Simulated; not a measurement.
Mg2Si with two functionals, pressure 0.9 GPa

Consider Mg₂Si (space group Fm-3m, No. 225; a = 6.365 Å).

(Cell as relaxed with PBE.)

Levels (PAW): PBE (420 eV, no SOC); r2SCAN (500 eV, spin-orbit coupling left out).

Each level relaxes its own structure.

```tsv
base	PBE	r2SCAN
volume per atom	21.49 Å³	21.22 Å³
lattice parameter a	6.365 Å	6.338 Å
band gap	0.22 eV	0.45 eV
```

One thing is altered: a hydrostatic pressure of 0.9 GPa.

```csv
quantity,PBE,r2SCAN
"hole mass (degenerate bands, along [100])","0.15, 0.35, 0.35 mₑ (at Γ)",[?]
band gap,0.20 eV,[?]
electron mass,"0.58 mₑ along k, 0.19 mₑ across (at X)",[?]
smallest direct gap,1.93 eV,[?]
```

**Question.** Predict the r2SCAN column.

**Answer.** 
- hole mass (degenerate bands, along [100]), r2SCAN: 0.18, 0.34, 0.34 mₑ (at Γ)
- band gap, r2SCAN: 0.43 eV
- electron mass, r2SCAN: 0.56 mₑ along k, 0.19 mₑ across (at X)
- smallest direct gap, r2SCAN: 2.48 eV

PBE's band gap lies 0.23 eV below r2SCAN's; PBE's smallest direct gap lies 0.55 eV below r2SCAN's. Neither level is exact; r2SCAN is the comparison here, not a measurement.

Load acts through the strain it causes; cell and atoms are relaxed under it. Masses are band curvatures over ±0.01 Å⁻¹ around the edge. Along k means along the line from Γ to the band edge. Whether these cells are dynamically stable was not tested. The zero or small gap of Mg2Si can change with the level of theory.
